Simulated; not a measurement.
**MoSe2 (1×1) on ZnO-ML (1×1), started at parallel, shifted by (1/3,2/3) (MoSe2 trigonal-prismatic (1H); facing atoms over hollows or bridges; ZnO-ML a predicted or substrate-bound sheet, here free; layers strained to one cell)**

Methods: PBE+D3(BJ) (plane waves to 420 eV, PAW); HSE06 (plane waves to 420 eV, PAW). Geometries and values that name no level are of the first. No spin–orbit coupling; the runs are not spin-polarised; PBE gaps are too small against experiment. Its k-point mesh 12×12×1, Fermi–Dirac width 0.01 eV. HSE06 ran on meshes of its own (9×9×1); its edges and gaps are taken over the mesh and over extra points off it, mostly where PBE has its edges. A dipole correction is on.

| Item | Value |
|---|---|
| gap between facing atomic planes | 2.97 Å |
| step of the vacuum level across the stack (top less bottom) | -0.14 eV |
| in-plane strain of MoSe2 against the same sheet relaxed alone | -0.3 % |
| interaction energy of the frozen layers | -27.3 meV/Å² |
| interaction energy without the D3 term at this geometry | +2.0 meV/Å² |
| PBE gap over the mesh and listed points off it | 1.48 eV, indirect (lowest direct gap 1.60 eV) |
| valence and conduction edges under the vacuum level of the lower face | 5.30 and 3.83 eV |
| HSE06 gap at the same geometry | 2.07 eV |
| valence and conduction offsets, upper less lower, from the shift of the potential inside the sheets | -0.10 and -0.18 eV |
| pair of offsets from the separate layers' vacuum levels | -0.21 and -0.29 eV |
| alignment | type II (staggered) |

```
CELL_PARAMETERS angstrom
      3.27111     0.00000     0.00000
     -1.63556     2.83287     0.00000
      0.00000     0.00000    24.69000
ATOMIC_POSITIONS crystal
  Zn 0.33333 0.66667 0.37379
  O  0.66667 0.33333 0.37224
  Se 0.00000 0.00000 0.49423
  Mo 0.66667 0.33333 0.56217
  Se 0.00000 0.00000 0.63014
```
